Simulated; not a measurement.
## (Ru,Ti): Ru7Ti

A 16-atom cell of (Ru,Ti) started in the hexagonal close-packed structure, site fractions Ru 0.875, Ti 0.125, short-range order -0.05 in the first shell of the mixed sites (0 is random, a negative value favours unlike neighbours), space group Cm at the end.

The mixing enthalpy is taken against the end members in the hexagonal close-packed type (which need not be the stable form of Ru and Ti), relaxed in the same cell and mesh.

The numbers are results of r2SCAN (plane waves to 500 eV, PAW), not measurements. Scalar-relativistic, without spin–orbit coupling; the runs are not spin-polarised. Its k-point mesh 6×6×6, Fermi–Dirac width 0.05 eV.

| Quantity | Value |
|---|---|
| volume per atom | 13.75 Å³ |
| Ru–Ru bonds | 2.685 Å on average, from 2.595 to 2.759 (73) |
| Ti–Ti bonds | 2.846 Å on average, from 2.846 to 2.846 (1) |
| mixing enthalpy per site of the mixed sublattice | -127 meV |
| departure of the mean lattice parameter from Vegard's line | -0.4 % |

```xyz
16
Lattice="-0.0043 -4.7235 -4.3084 0.0043 4.7235 -4.3084 5.4048 0.0047 4.3084" Properties=species:S:1:pos:R:3 pbc="T T T"
Ru     1.3383    -0.7981    -3.2915
Ru     5.3915     1.6068     1.0512
Ru     5.3872    -3.1167     1.1030
Ru     4.0572    -0.7557     1.1065
Ru     2.6733     1.5835    -3.2419
Ru     2.6690    -3.1400    -3.2208
Ru     1.3426     3.9254    -3.1712
Ru     4.0572    -0.7557    -3.2607
Ti     2.7905    -1.6604    -1.0771
Ti     1.3326     0.7841    -1.0771
Ru     1.3247     0.7999    -5.3856
Ru     0.0222     3.1456    -5.3856
Ru     4.0614     0.7977    -1.0771
Ru     4.0506    -3.9597    -1.0771
Ru     2.7266     3.1497    -1.0771
Ru     0.0131    -1.5689    -5.3856
```
